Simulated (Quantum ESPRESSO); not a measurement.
Worked example: self-consistent single point of SeS (Fm-3m, a rocksalt cell, not the molecular form found at ambient conditions; 2 atoms in the cell) in Quantum ESPRESSO.

Method of the run: PBEsol, PSlibrary ultrasoft (PBE) pseudopotentials (plane waves; Quantum ESPRESSO 7.5).

```
SeS
1.0
    0.00000     2.70973     2.70973
    2.70973     0.00000     2.70973
    2.70973     2.70973     0.00000
Se S
1 1
Direct
  0.50000   0.50000   0.50000
  0.00000   0.00000   0.00000
```

Reference input (self-consistent single point, DFT, PBEsol, plane waves, PSlibrary ultrasoft (PBE) pseudopotentials): ecutwfc = 45 Ry; ecutrho = 270 Ry; occupations = smearing; smearing = mp; degauss = 0.0073499 Ry; input_dft = pbesol; potentials = {Se: Se.pbe-n-rrkjus_psl.1.0.0.UPF, S: S.pbe-n-rrkjus_psl.1.0.0.UPF}; K_POINTS = automatic 7 7 7 1 1 1; conv_thr = 1e-09 Ry; mixing_beta = 0.3. This run's input differs from it in these lines:

```diff
@@ -30,3 +30,3 @@
 K_POINTS {automatic}
-7 7 7  1 1 1
+5 5 5  0 0 0
 CELL_PARAMETERS {angstrom}
```

Output (repeated stretches shortened):

```
     Self-consistent Calculation

     iteration #  1     ecut=    45.00 Ry     beta= 0.30

     Threshold (ethr) on eigenvalues was too large:
     Diagonalizing with lowered threshold

     WARNING: integrated charge=    12.00208865, expected=    12.00000000

     total energy              =     -41.60947926 Ry
     estimated scf accuracy    <       0.00982412 Ry

     iteration #  2     ecut=    45.00 Ry     beta= 0.30

     WARNING: integrated charge=    12.00392043, expected=    12.00000000

     total energy              =     -41.61034651 Ry
     estimated scf accuracy    <       0.00176229 Ry

     iteration #  3     ecut=    45.00 Ry     beta= 0.30

     WARNING: integrated charge=    12.00677175, expected=    12.00000000

     total energy              =     -41.61036424 Ry
     estimated scf accuracy    <       0.00064265 Ry

   [... 3 blocks of this kind left out ...]

     iteration #  7     ecut=    45.00 Ry     beta= 0.30

     WARNING: integrated charge=    12.00710441, expected=    12.00000000

     total energy              =     -41.61040034 Ry
     estimated scf accuracy    <          3.0E-09 Ry

     iteration #  8     ecut=    45.00 Ry     beta= 0.30
     End of self-consistent calculation

     the Fermi energy is     7.8035 ev

     WARNING: integrated charge=    12.00710452, expected=    12.00000000

!    total energy              =     -41.61040031 Ry
     estimated scf accuracy    <          3.0E-10 Ry
     smearing contrib. (-TS)   =       0.00012245 Ry
     internal energy E=F+TS    =     -41.61052276 Ry

     convergence has been achieved in   8 iterations

     Forces acting on atoms (cartesian axes, Ry/au):

     atom    1 type  1   force =     0.00000000    0.00000000    0.00000000
     atom    2 type  2   force =     0.00000000   -0.00000000    0.00000000

     Total force =     0.000000     Total SCF correction =     0.000000

          total   stress  (Ry/bohr**3)                   (kbar)     P=      -20.89
  -0.00014199   0.00000000   0.00000000          -20.89        0.00        0.00
   0.00000000  -0.00014199   0.00000000            0.00      -20.89        0.00
   0.00000000   0.00000000  -0.00014199            0.00        0.00      -20.89

   JOB DONE.
```

The run converged in 8 iterations. Against the reference run the free energy goes up by 8.9 meV/atom and the pressure goes from -2.96 to -2.09 GPa. These shifts are no clean measure of the k-mesh error: with this mesh and smearing the occupations add up to about 12.007 electrons instead of 12, and the surplus charge alone can change the energy by as much as the shift seen. Such a run should be repeated with a denser mesh or another smearing until the warning is gone. The full log also holds: “WARNING: integrated charge=    12.00208865, expected=    12.00000000”. The full log also holds: “WARNING: integrated charge=    12.00392043, expected=    12.00000000”.

The starting cell comes from a database of computed structures (which also holds hypothetical and non-ambient phases and stackings), without a prior relaxation at this level. The run gives no clean gap (levels at the Fermi energy touch, overlap or are partly filled at this smearing), which alone does not show that the compound is a metal.
